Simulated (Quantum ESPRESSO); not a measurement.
Output of a Quantum ESPRESSO run (abridged):

```
     Message from routine setup:
     using ibrav=0 with symmetry is DISCOURAGED, use correct ibrav instead
     G-vector sticks info
     --------------------
     sticks:   dense  smooth     PW     G-vecs:    dense   smooth      PW
     Sum        1035     831    237                82149    58819    8989

     bravais-lattice index     =            0
     lattice parameter (alat)  =       8.4201  a.u.
     unit-cell volume          =    1721.9242 (a.u.)^3
     number of atoms/cell      =            6
     number of atomic types    =            2
     number of electrons       =        52.00
     number of Kohn-Sham states=           31
     kinetic-energy cutoff     =      40.0000  Ry
     charge density cutoff     =     200.0000  Ry
     scf convergence threshold =      1.0E-09
     mixing beta               =       0.7000
     number of iterations used =            8  plain     mixing
     Exchange-correlation= SLA  PZ   NOGX NOGC
                           (   1   1   0   0   0   0   0)

     crystal axes: (cart. coord. in units of alat)
               a(1) = (   0.554466  -0.832206   0.000000 )
               a(2) = (   0.554466   0.832206   0.000000 )
               a(3) = (   0.000000   0.000000   3.125579 )

     reciprocal axes: (cart. coord. in units 2 pi/alat)
               b(1) = (  0.901769 -0.600812  0.000000 )
               b(2) = (  0.901769  0.600812 -0.000000 )
               b(3) = ( -0.000000  0.000000  0.319941 )

     ./hg_lda_v1.uspp.F.UPF
     Pseudo is Ultrasoft + core correction, Zval = 12.0
     Using radial grid of  985 points,  6 beta functions with:
     Q(r) pseudized with  8 coefficients,  rinner =    2.000   2.000   2.000
                                                       2.000   2.000

     ./i_lda_v1.uspp.F.UPF
     Pseudo is Ultrasoft + core correction, Zval =  7.0
     Using radial grid of  893 points,  6 beta functions with:
     Q(r) pseudized with  8 coefficients,  rinner =    1.500   1.500   1.500
                                                       1.500   1.500

     atomic species   valence    mass     pseudopotential
     Hg               12.00   200.59200     Hg( 1.00)
     I                 7.00   126.90450     I ( 1.00)

      4 Sym. Ops. (no inversion) found ( 2 have fractional translation)

   Cartesian axes

     site n.     atom                  positions (alat units)
         1        Hg     tau(   1) = (   0.5544660  -0.2604972   0.0039070  )
         2        Hg     tau(   2) = (   0.5544660   0.2604972   1.5666966  )
         3        I      tau(   3) = (   0.5544660  -0.1708520   1.9725530  )
         4        I      tau(   4) = (   0.5544660   0.1708520   0.4097634  )
         5        I      tau(   5) = (   0.5544660   0.6907812   1.1594024  )
         6        I      tau(   6) = (   0.5544660  -0.6907812   2.7221920  )

     number of k points=     4  Fermi-Dirac smearing, width (Ry)=  0.0015
                       cart. coord. in units 2pi/alat
        k(    1) = (   0.0000000   0.0000000   0.0000000), wk =   0.2222222
        k(    2) = (   0.3005895   0.2002708   0.0000000), wk =   0.8888889
        k(    3) = (   0.6011791   0.0000000   0.0000000), wk =   0.4444444
        k(    4) = (  -0.0000000  -0.4005417   0.0000000), wk =   0.4444444

     Dense  grid:    82149 G-vectors     FFT dimensions: (  40,  40, 120)

     Smooth grid:    58819 G-vectors     FFT dimensions: (  36,  36, 108)

     Initial potential from superposition of free atoms

     starting charge      51.9995, renormalised to      52.0000

     Self-consistent Calculation

     iteration #  1     ecut=    40.00 Ry     beta= 0.70
     Davidson diagonalization with overlap
     ethr =  1.00E-02,  avg # of iterations =  3.2

     Threshold (ethr) on eigenvalues was too large:
     Diagonalizing with lowered threshold

     Davidson diagonalization with overlap
     ethr =  4.02E-04,  avg # of iterations =  2.0

     total energy              =    -473.77887378 Ry
     estimated scf accuracy    <       0.20528975 Ry

     iteration #  2     ecut=    40.00 Ry     beta= 0.70
     Davidson diagonalization with overlap
     ethr =  3.95E-04,  avg # of iterations =  2.5

     total energy              =    -473.81494658 Ry
     estimated scf accuracy    <       0.29517214 Ry

     iteration #  3     ecut=    40.00 Ry     beta= 0.70
     Davidson diagonalization with overlap
     ethr =  3.95E-04,  avg # of iterations =  2.0

     total energy              =    -473.87591963 Ry
     estimated scf accuracy    <       0.00228188 Ry

   [... 4 blocks of this kind left out ...]

     iteration #  8     ecut=    40.00 Ry     beta= 0.70
     Davidson diagonalization with overlap
     ethr =  1.37E-10,  avg # of iterations =  4.5

     total energy              =    -473.87672304 Ry
     estimated scf accuracy    <          4.6E-09 Ry

     iteration #  9     ecut=    40.00 Ry     beta= 0.70
     Davidson diagonalization with overlap
     ethr =  8.80E-12,  avg # of iterations =  5.5

     End of self-consistent calculation

          k = 0.0000 0.0000 0.0000 (  7375 PWs)   bands (ev):

    -9.7687  -9.6123  -9.2728  -9.0671  -4.1619  -4.0731  -3.6953  -3.6771
    -3.6661  -3.6654  -3.2446  -3.2443  -3.1591  -3.1577  -1.4313  -1.0820
     0.3715   1.0300   1.7908   1.9806   2.0037   2.1218   2.1367   2.1375
     2.2230   2.2468   4.3400   5.3726   6.2635   6.3946   7.3215

          k = 0.3006 0.2003 0.0000 (  7360 PWs)   bands (ev):

    -9.5622  -9.4529  -9.1954  -9.0624  -4.0823  -4.0102  -3.6975  -3.6920
    -3.5965  -3.5896  -3.2052  -3.1956  -3.1515  -3.1510  -1.4166  -1.3132
     0.1216   0.3291   0.5129   0.7940   1.4323   1.8719   1.9447   1.9988
     2.0041   2.2055   4.6930   5.0193   6.6275   6.6819   7.7265

   [... 2 blocks of this kind left out ...]

     the Fermi energy is     3.6087 ev

!    total energy              =    -473.87672304 Ry
     estimated scf accuracy    <          1.5E-10 Ry
     smearing contrib. (-TS)   =       0.00000000 Ry
     internal energy E=F+TS    =    -473.87672304 Ry

     The total energy is F=E-TS. E is the sum of the following terms:
     one-electron contribution =    -108.37549096 Ry
     hartree contribution      =      83.84915398 Ry
     xc contribution           =    -266.80879801 Ry
     ewald contribution        =    -182.54158805 Ry

     convergence has been achieved in   9 iterations

     Forces acting on atoms (cartesian axes, Ry/au):

     atom    1 type  1   force =     0.00000000    0.00015344    0.00015175
     atom    2 type  1   force =     0.00000000   -0.00015344    0.00015175
     atom    3 type  2   force =     0.00000000    0.00262659   -0.00567675
     atom    4 type  2   force =     0.00000000   -0.00262659   -0.00567675
     atom    5 type  2   force =     0.00000000   -0.00389971    0.00552500
     atom    6 type  2   force =     0.00000000    0.00389971    0.00552500

     Total force =     0.013031     Total SCF correction =     0.000042

          total   stress  (Ry/bohr**3)                   (kbar)     P=      -14.46
  -0.00007135   0.00000000   0.00000000          -10.50        0.00        0.00
   0.00000000  -0.00009527   0.00000000            0.00      -14.01        0.00
   0.00000000   0.00000000  -0.00012837            0.00        0.00      -18.88

   JOB DONE.
```

Reconstruct the input of this run.

Other spellings and defaults could give the same log, and not every line can be read from it. The input that was run (DFT, LDA (PZ), plane waves, GBRV 1.5 ultrasoft (LDA) pseudopotentials):

```fortran
&control
  calculation = 'scf'
  prefix = 'run'
  outdir = './work'
  pseudo_dir = './'
  tprnfor = .true.
  tstress = .true.
/
&system
  ibrav = 0
  nat = 6
  ntyp = 2
  ecutwfc = 40
  ecutrho = 200
  occupations = 'smearing'
  smearing = 'fermi-dirac'
  degauss = 0.00147
/
&electrons
  conv_thr = 1.0d-9
  mixing_beta = 0.7
/
ATOMIC_SPECIES
Hg   200.5920  hg_lda_v1.uspp.F.UPF
I    126.9045  i_lda_v1.uspp.F.UPF
CELL_PARAMETERS angstrom
   2.4705400000    -3.7080710000     0.0000000000
   2.4705400000     3.7080710000     0.0000000000
   0.0000000000     0.0000000000    13.9266770000
ATOMIC_POSITIONS crystal
Hg    0.6565100000    0.3434900000    0.0012500000
Hg    0.3434900000    0.6565100000    0.5012500000
I     0.6026500000    0.3973500000    0.6311000000
I     0.3973500000    0.6026500000    0.1311000000
I     0.0849700000    0.9150300000    0.3709400000
I     0.9150300000    0.0849700000    0.8709400000
K_POINTS automatic
3 3 1  0 0 0
```

The starting cell comes from a database of computed structures (which also holds hypothetical and non-ambient phases and stackings), without a prior relaxation at this level. Its lattice was rescaled by up to half a per cent.
